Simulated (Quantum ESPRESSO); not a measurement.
A user runs Quantum ESPRESSO on Mg₉Si₅ (P6_3/m, 28 atoms in the cell) and asks whether the run is sound. The aim is a self-consistent single point with DFT, LDA (PZ), plane waves, GBRV 1.5 ultrasoft (LDA) pseudopotentials.

The input file:

```fortran
&CONTROL
  calculation = 'scf'
  prefix = 'run'
  outdir = './tmp'
  pseudo_dir = './'
  tprnfor = .true.
  tstress = .true.
/
&SYSTEM
  ibrav = 0
  celldm(1) = 13.4824401769
  nat = 28
  ntyp = 2
  ecutwfc = 40
  ecutrho = 200
  occupations = 'smearing'
  smearing = 'methfessel-paxton'
  degauss = 0.3
/
&ELECTRONS
  conv_thr = 1e-10
/
ATOMIC_SPECIES
Mg    24.3050  mg_lda_v1.4.uspp.F.UPF
Si    28.0850  si_lda_v1.uspp.F.UPF
CELL_PARAMETERS {alat}
   1.0000000000     0.0000000000     0.0000000000
  -0.5000000000     0.8660254038     0.0000000000
   0.0000000000     0.0000000000     1.7231393276
ATOMIC_POSITIONS {angstrom}
Mg    1.8273851208    4.1874590092    7.1709147639
Mg    1.7399149237    1.9912859138    5.1229952361
Mg    4.4218467702    3.6762914417    1.0239597639
Mg   -0.8545467257    2.5024534812   11.2699502361
Mg   -0.9728383951    5.6675773554    7.1709147639
Mg    4.5401384396    0.5111675675    5.1229952361
Mg    1.7399149237    1.9912859138    1.0239597639
Mg    1.8273851208    4.1874590092   11.2699502361
Mg   -0.8545467257    2.5024534812    7.1709147639
Mg    4.4218467702    3.6762914417    5.1229952361
Mg    4.5401384396    0.5111675675    1.0239597639
Mg   -0.9728383951    5.6675773554   11.2699502361
Mg    2.0738855539    4.4865102634    3.0734775000
Mg    1.4934144906    1.6922346595    9.2204325000
Mg    4.2861110035    4.0392927059    9.2204325000
Mg   -0.7188109590    2.1394522170    3.0734775000
Mg   -1.3550745949    5.7315273654    3.0734775000
Mg    4.9223746394    0.4472175575    9.2204325000
Si    0.0000000000    0.0000000000    4.9121546796
Si    0.0000000000    0.0000000000    7.3817553204
Si    0.0000000000    0.0000000000   11.0591096796
Si    0.0000000000    0.0000000000    1.2348003204
Si    3.5673000445    2.0595816410    3.0734775000
Si    0.0000000000    4.1191632819    9.2204325000
Si    0.0000000000    4.1191632819    1.0668655098
Si    3.5673000445    2.0595816410   11.2270444902
Si    3.5673000445    2.0595816410    7.2138205098
Si    0.0000000000    4.1191632819    5.0800894902
K_POINTS {automatic}
3 3 2  1 1 1
```

The program printed (abridged):

```
     Message from routine setup:
     using ibrav=0 with symmetry is DISCOURAGED, use correct ibrav instead
     G-vector sticks info
     --------------------
     sticks:   dense  smooth     PW     G-vecs:    dense   smooth      PW
   [... lines left out ...]
        24        Si     tau(  24) = (   0.0000000   0.5773503   1.2923545  )
        25        Si     tau(  25) = (   0.0000000   0.5773503   0.1495340  )
        26        Si     tau(  26) = (   0.5000000   0.2886751   1.5736053  )
        27        Si     tau(  27) = (   0.5000000   0.2886751   1.0111037  )
        28        Si     tau(  28) = (   0.0000000   0.5773503   0.7120356  )

     number of k points=     5  Methfessel-Paxton smearing, width (Ry)=  0.3000
                       cart. coord. in units 2pi/alat
        k(    1) = (   0.1666667   0.2886751   0.1450840), wk =   0.4444444
        k(    2) = (   0.1666667  -0.4811252   0.1450840), wk =   0.4444444
        k(    3) = (   0.1666667  -0.0962250   0.1450840), wk =   0.4444444
        k(    4) = (  -0.5000000  -0.8660254   0.1450840), wk =   0.2222222
        k(    5) = (  -0.1666667  -0.4811252  -0.1450840), wk =   0.4444444

     Dense  grid:   174735 G-vectors     FFT dimensions: (  64,  64, 108)

     Smooth grid:   124917 G-vectors     FFT dimensions: (  60,  60,  96)

     Initial potential from superposition of free atoms

     starting charge     214.5903, renormalised to     220.0000
     Self-consistent Calculation

     iteration #  1     ecut=    40.00 Ry     beta= 0.70

     total energy              =   -2346.72246575 Ry
     estimated scf accuracy    <       3.14004122 Ry

     iteration #  2     ecut=    40.00 Ry     beta= 0.70

     total energy              =   -2347.55504389 Ry
     estimated scf accuracy    <       0.72427411 Ry

     iteration #  3     ecut=    40.00 Ry     beta= 0.70

     total energy              =   -2347.65145806 Ry
     estimated scf accuracy    <       0.24388874 Ry

   [... 7 blocks of this kind left out ...]

     iteration # 11     ecut=    40.00 Ry     beta= 0.70

     total energy              =   -2347.72345251 Ry
     estimated scf accuracy    <          2.7E-10 Ry

     iteration # 12     ecut=    40.00 Ry     beta= 0.70
     End of self-consistent calculation

     the Fermi energy is     6.5445 ev

!    total energy              =   -2347.72345249 Ry
     estimated scf accuracy    <          7.3E-11 Ry
     smearing contrib. (-TS)   =      -1.00717745 Ry
     internal energy E=F+TS    =   -2346.71627504 Ry

     convergence has been achieved in  12 iterations

     Forces acting on atoms (cartesian axes, Ry/au):

     atom    1 type  1   force =     0.00007952    0.00073420   -0.00045414
     atom    2 type  1   force =    -0.00007952   -0.00073420    0.00045414
     atom    3 type  1   force =    -0.00059607    0.00043596   -0.00045414
     atom    4 type  1   force =     0.00059607   -0.00043596    0.00045414
   [... lines left out ...]

     Total force =     0.020234     Total SCF correction =     0.000037

          total   stress  (Ry/bohr**3)                   (kbar)     P=        6.25
   0.00008433  -0.00000000   0.00000000           12.41       -0.00        0.00
  -0.00000000   0.00008433   0.00000000           -0.00       12.41        0.00
  -0.00000000  -0.00000000  -0.00004117           -0.00       -0.00       -6.06

   JOB DONE.
```

Problem. Can these results be used? Check the input.

Solution. The run is not sound. The fault is a smearing width that is far too large. The width is given in Ry, so 0.3 means several electronvolts, far more than the gap. It moves electrons far across the Fermi level or the gap, and the free energy and its derivatives carry a large smearing term. To fix it, use a width small against the gap or band features. The run converged in 12 iterations without an error; against the sound input the free energy drops by 5.7 meV/atom, the pressure goes from -2.24 to 0.63 GPa, the largest force goes from 0.107 to 0.228 eV/Å and no clean gap remains on the mesh (levels overlap or are partly filled), against 0.54 eV before.

The sound input it was made from differs as follows (other fixes are possible):
```diff
-  degauss = 0.3
+  degauss = 0.0073499
```

With that input, the run converged in 12 iterations: free energy E − TS -31942.2453 eV; top of the valence band (on the code's own zero) 6.25 eV; gap on the k-point mesh 0.54 eV; pressure -2.24 GPa; largest force (vector length) 0.107 eV/Å (DFT, LDA (PZ), plane waves, GBRV 1.5 ultrasoft (LDA) pseudopotentials).

On the sound input: the starting cell comes from a database of computed structures (which also holds hypothetical and non-ambient phases and stackings), without a prior relaxation at this level. The shifted mesh does not hold Γ, so a gap read on it misses any band edge there.
